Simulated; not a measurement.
Cell and atoms of amorphous Si21C12N19 on fcc Cu (111): Atoms 1 to 48 are the crystal's; the lateral cell is the crystal's, and c was relaxed. No test for moments was run.

```
Cu48C12N19Si21
1.0
    7.70039     0.00000     0.00000
    0.00000     8.89165     0.00000
    0.00000     0.00000    19.04494
Cu Si C N
48 21 12 19
Cartesian
  7.53715   1.81836   0.32239
  1.18095   3.89436   0.33037
  7.60536   6.14042   0.25528
  1.10577   8.51169   0.25644
  2.52091   1.79875  18.67748
  3.75938   3.94062   0.42184
  2.37566   6.32301   0.40013
  3.65051   8.49516   0.18776
  5.03914   1.78325   0.05418
  6.26373   4.01455   0.35608
  4.99678   6.31089   0.27383
  6.20412   8.56205   0.38106
  1.17469   1.08388   2.27728
  7.55538   3.26813   2.42780
  1.14269   5.45424   2.40673
  7.56038   7.70419   2.34440
  3.70799   1.10699   2.20548
  2.42656   3.25521   2.44277
  3.70185   5.50317   2.45937
  2.41692   7.76264   2.36058
  6.26507   1.07675   2.40030
  5.00484   3.24980   2.42638
  6.26405   5.50115   2.38800
  4.95464   7.73498   2.39716
  7.58681   0.30448   4.36705
  1.12141   2.48413   4.53182
  7.55938   4.71009   4.47339
  1.16441   6.92178   4.42508
  2.45589   0.32899   4.37644
  3.70999   2.52104   4.50037
  2.43081   4.70771   4.55795
  3.68018   6.96494   4.49453
  4.98198   0.31267   4.44189
  6.27599   2.47690   4.52270
  4.98291   4.70619   4.51403
  6.27448   6.94495   4.44162
  7.49542   1.76578   6.77671
  1.11829   3.94756   6.62140
  7.58993   6.16950   6.47576
  1.23284   8.38916   6.37912
  2.41336   1.70441   6.58034
  3.71032   3.94425   6.73211
  2.46732   6.15613   6.75095
  3.72168   8.40115   6.53620
  4.92806   1.72208   6.60798
  6.29745   3.96918   6.54694
  5.00245   6.21100   6.52954
  6.26354   8.41354   6.44920
  7.21229   8.81488  10.51755
  6.49006   1.15828  17.12603
  3.52342   2.37364   8.60116
  3.31612   5.07888   8.76828
  1.07994   8.26532  15.54247
  5.10889   4.73838  13.98638
  2.07273   3.88722  14.35724
  7.34649   5.69717  14.82099
  5.04431   6.41644  16.38649
  1.65937   3.10437  10.09557
  1.68791   5.63805  11.60431
  3.40580   1.38482  16.41890
  1.34696   3.08066  17.02434
  6.73201   3.39509  15.31717
  6.44844   3.22188   8.74527
  5.62448   1.19229  14.17224
  1.19325   5.56299  17.30407
  3.49812   5.35823  17.70662
  6.12172   7.77456  12.86799
  3.86911   7.82810  14.78306
  6.81433   7.36972  17.56396
  1.47660   8.50255  12.62888
  7.68413   0.02065   7.76607
  7.57637   6.02641  11.07172
  5.82680   4.93554   9.51640
  2.22198   7.17666  12.59631
  0.68072   8.74846  13.74659
  7.10027   5.00591  10.26691
  3.27813   5.21503  13.69360
  1.08875   0.58087  11.42524
  5.39000   1.81693   9.49732
  2.99864   6.66284  13.62404
  5.85694   4.91466  15.69275
  5.14182   1.17089  15.94010
  7.48892   2.42903  16.47903
  2.51650   2.76308  15.63041
  2.34161   4.76988  10.19264
  0.04491   8.52646   8.91742
  2.73427   8.77037  15.74664
  7.05642   0.31096  13.50429
  2.42442   4.41060  12.72876
  1.66405   1.70453  11.18886
  4.71198   8.72496  13.51218
  6.24047   6.21431  13.57715
  4.79609   5.66184   9.52956
  6.83196   7.30807  11.28876
  7.58003   8.72805  16.72609
  0.83213   6.53386  15.76623
  5.64458   2.94561  13.94109
  7.67811   3.71648   9.98674
  5.75113   0.87243  10.25707
  0.40992   4.16867  14.53887
```

The numbers are results of PBE, scalar-relativistic without spin-orbit coupling (plane waves to 420 eV, PAW), not measurements.

The film was packed at random, melted and quenched on the CHGNet potential while the crystal's atoms were held, annealed with the faces free, and all was then relaxed with DFT. N atoms were pushed apart under 1.9 Å during the dynamics, to hinder bonds among them. The hot cell started wider than the set density and was brought back towards it in steps. It is the lowest in DFT energy of 8 quenches. It is a model cell: composition and starting density were chosen by hand. No dispersion term was used.

Neighbours within Cu-Cu 2.90 Å, Cu-Si 2.67 Å, Cu-C 2.29 Å, Cu-N 2.44 Å, Si-Si 2.60 Å, Si-C 2.19 Å, Si-N 2.08 Å, C-C 1.78 Å, C-N 1.72 Å, N-N 1.70 Å count as bonded. Two cations that share two anions don't count as bonded, nor two that share one unless they lie closer than Cu-Cu 2.82 Å, Cu-Si 2.60 Å, Cu-C 2.23 Å, Si-Si 2.38 Å, Si-C 2.00 Å, C-C 1.63 Å.

### Question
Which bonds join crystal and film, and how many per nm² of interface (two interfaces a cell)?

### Answer
Cu-Si: 20 (14.6 per nm²), Cu-C: 3 (2.2 per nm²).

### Question
Give the coordination and bond lengths of the film's atoms.

### Answer

- Mean coordination of Si = 4.33 (15 with 4, 5 with 5, 1 with 6)
- Mean coordination of C = 3.25 (9 with 3, 3 with 4)
- Mean coordination of N = 2.79 (4 with 2, 15 with 3)
- Mean Si-N bond = 1.778 Å (spread 0.044 Å, 45 counted)
- Mean Si-C bond = 1.914 Å (spread 0.077 Å, 14 counted)
- Mean C-C bond = 1.462 Å (spread 0.073 Å, 7 counted)
- Mean Si-Si bond = 2.402 Å (spread 0.083 Å, 6 counted)
- Bond angle at Si = mean 105.7°, spread 22.6°
- Bond angle at C = mean 114.3°, spread 19.5°
- Bond angle at N = mean 118.2°, spread 18.8°
